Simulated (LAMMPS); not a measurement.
Molecular dynamics of Cr (bcc), a cell 115 Å long along the (001) normal (6318 atoms) with 53 % of it melted and the whole then held at 1530 K and zero normal pressure.

Method: classical MD, pair style meam, file MoCoNiVFeAlCr_2nn.meam, run in LAMMPS.

Task: Give the interface speed (growth positive), the direction as this potential yields it.

Result: interface speed (growth positive): 60 ± 2 m/s; direction: the crystal grows.
